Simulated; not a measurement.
Consider this model of molten Al₁₂As₁₂S₃₆. The frame is taken from the liquid, at a set temperature of 1300 K (mean kinetic temperature of the stretch 1266 K), run with the CHGNet potential and a short-range wall. The volume is set by the preparation, not predicted. It is a model cell: composition and starting density were chosen by hand, and all elements were melted together. Levels lie close to the Fermi energy in this frame, and no moments were tried. The stretch lasted under a few ps.

```xyz
60
Lattice="11.7007 0.0000 0.0000 0.0000 11.7007 0.0000 0.0000 0.0000 11.7007" Properties=species:S:1:pos:R:3 pbc="T T T"
Al     0.1538     2.6595     5.8366
Al     5.9515     0.0332     2.6859
Al     3.9637     2.3059     4.2960
Al     3.1898     6.3284     0.8420
Al     9.2583    11.1541     1.1535
Al     7.8005     6.7042     7.6923
Al     7.8093    11.0111     5.4625
Al     2.6922     6.3126     9.1732
Al     5.4335     5.4077     7.0886
Al    11.5876     1.1166    10.3135
Al    10.1707     9.1710     4.4146
Al     2.6037     4.1344     6.3336
As    11.1938     6.6581    10.4111
As     4.5676     9.8221     9.2182
As     3.1925    11.0518     1.9570
As     6.2666     1.7578     7.6256
As     4.3952     7.2408     4.1839
As     1.1327    11.6885     4.6347
As    11.5662     3.3380     0.4740
As    10.8548     9.8160     9.2500
As     6.0542     7.0512     1.4591
As    10.1363     5.5611     2.1099
As     1.6014     6.0164     3.3413
As     2.6515    11.5335     8.8278
S      1.9741     3.1715     4.2609
S      9.1284     6.9007     3.6687
S      9.1565    10.6863     3.2454
S      2.8762     8.1762     2.6186
S      7.3913     8.5673     8.7551
S      7.2168     6.8419    11.4242
S      3.1979     1.7482     6.7960
S      5.0761     5.1812     1.9097
S      6.2223    10.0778     3.8808
S      6.9052     5.0770     8.8366
S      1.7486     2.6152    10.6362
S      0.5898     9.3029     4.4794
S      9.9411     9.3408    11.4429
S      0.7145     7.1826     8.0924
S      3.9034     7.1152    10.7758
S      7.1982     0.2631     0.4943
S     11.1183     0.6375     5.8534
S      7.3590     1.4460     5.5899
S      2.6097     6.4287     5.3915
S      2.9560     9.8245     7.3704
S     10.0520     0.0515     8.6182
S      0.8509    10.8644    10.4267
S     11.6932     7.1764     2.0245
S      5.3860     7.8762     7.7804
S      0.3419     4.3041     7.0685
S      4.4219     1.7550     2.2058
S      6.3328    11.1775     7.5572
S      1.2999     5.6676    11.2388
S      5.4876     3.9727     4.9645
S      4.7178     0.7052     5.8139
S      3.4958     4.5212     8.3624
S      8.8801     9.2421     6.3055
S      4.5165    10.0892     0.4457
S     10.7952     1.1574     0.8855
S     10.3028     4.4043    10.8282
S      8.0832     6.2934     5.4916
```

Method: PBE-D3(BJ), scalar-relativistic without spin-orbit coupling (plane waves to 420 eV, PAW). Sampling: one k-point at (1/4, 1/4, 1/4); Fermi-Dirac width 0.1 eV; no spin polarisation. One k-point is coarse where levels lie close to the Fermi energy, as here: forces can move by some tenths of an eV/Å on a denser mesh.

Problem. What static pressure (without the ions' kinetic part) does the frame have on this sampling and cutoff?

Solution. -0.55 GPa

Problem. Give the DFT forces beside those of the CHGNet potential, and the mean absolute difference of the components.

Solution. 
```tsv
atom	Fx	Fy	Fz	Fx CHGNet	Fy CHGNet	Fz CHGNet
Al1	1.07	-0.34	-0.91	0.65	-0.48	-1.42
Al2	0.20	1.62	-3.43	0.34	1.74	-3.60
Al3	1.56	0.19	0.66	1.76	0.23	0.67
Al4	-0.79	-0.33	2.59	-0.24	-0.34	2.45
Al5	-1.22	0.08	-2.12	-0.64	0.40	-2.08
Al6	0.46	0.12	-0.56	0.84	0.60	-0.25
Al7	-0.53	-1.48	-0.33	-0.74	-1.15	-0.60
Al8	-2.61	1.28	0.40	-2.52	1.44	0.03
Al9	-0.13	-0.86	0.17	-0.44	-1.09	-0.13
Al10	-0.14	0.48	-0.04	-0.44	0.72	0.16
Al11	-1.34	-0.96	0.57	-1.15	-1.17	0.44
Al12	-0.48	0.04	-0.45	-0.53	0.27	-0.29
As13	0.31	-0.11	-0.80	0.15	0.34	-0.95
As14	-0.76	1.17	-1.06	-0.38	0.43	-1.02
As15	1.04	-0.71	-1.11	0.81	0.15	-0.45
As16	-0.15	-1.34	-1.61	0.19	-0.78	-0.73
As17	0.07	-0.15	-0.27	-0.25	-0.10	-0.21
As18	0.04	-1.65	-0.25	-0.03	-1.06	-0.39
As19	2.57	0.39	0.79	1.92	-0.13	0.68
As20	-0.26	-0.07	0.93	-0.27	-0.30	0.45
As21	1.28	1.64	-0.20	0.47	1.01	0.18
As22	0.08	0.34	0.13	0.20	0.17	0.32
As23	-0.40	0.30	-1.76	-0.10	0.08	-0.78
As24	0.04	0.01	0.07	-0.07	-0.70	-0.05
S25	-1.90	0.46	-0.30	-1.60	0.21	-0.15
S26	-0.30	1.09	0.76	0.04	1.09	0.24
S27	0.17	0.61	0.65	0.09	0.54	0.66
S28	0.54	-1.20	-0.12	0.43	-0.98	-0.20
S29	-1.14	-0.32	0.33	-1.10	-0.19	-0.02
S30	0.28	-0.15	0.56	0.43	-0.05	0.08
S31	-1.15	-0.38	0.91	-0.19	-0.15	0.11
S32	-1.67	-0.71	-0.05	-1.12	-0.64	-0.23
S33	-0.25	-1.24	1.77	0.05	-1.27	1.65
S34	0.10	-0.82	-0.87	-0.08	-0.65	-0.62
S35	-2.12	-1.07	0.02	-1.76	-0.55	0.32
S36	1.59	1.46	0.34	1.17	1.05	0.37
S37	-0.24	0.26	-0.06	-0.13	0.40	0.02
S38	0.61	-0.35	2.09	0.42	-0.31	1.95
S39	1.99	2.03	-2.14	1.21	1.35	-1.48
S40	0.19	-0.38	1.81	0.24	-0.53	1.77
S41	-0.47	-0.37	-0.24	-0.31	-0.37	-0.01
S42	1.67	1.22	-0.41	1.14	1.07	0.17
S43	0.61	0.31	1.00	0.19	0.36	0.43
S44	0.13	0.20	1.23	0.11	0.46	1.05
S45	0.12	1.71	0.86	0.26	0.89	1.16
S46	1.61	-1.69	0.03	1.43	-1.19	-0.10
S47	-0.44	-0.22	0.19	-0.28	-0.10	0.13
S48	1.15	-0.51	-0.84	1.04	-0.11	-0.03
S49	0.14	0.41	0.36	0.03	0.28	0.62
S50	0.46	-1.04	-0.19	0.01	-1.27	-0.23
S51	0.37	-0.63	2.15	0.16	0.16	0.76
S52	0.97	-0.73	0.16	0.80	-0.16	-0.25
S53	-0.80	0.90	1.47	-0.73	0.82	1.34
S54	-1.51	1.35	-0.52	-1.63	0.46	-0.14
S55	1.64	-0.81	-0.85	1.72	-0.92	-0.75
S56	1.02	0.79	-0.76	0.71	0.02	-0.30
S57	-0.95	1.00	1.29	-0.49	0.91	1.20
S58	0.32	-0.09	-0.79	-0.29	-0.63	-0.51
S59	-2.20	0.52	-1.41	-1.23	0.55	-1.27
S60	-0.44	-1.27	0.11	-0.26	-0.82	-0.15
```
(forces in eV/Å)
Mean absolute difference 0.297 eV/Å against an r.m.s. DFT component of 1.02 eV/Å.
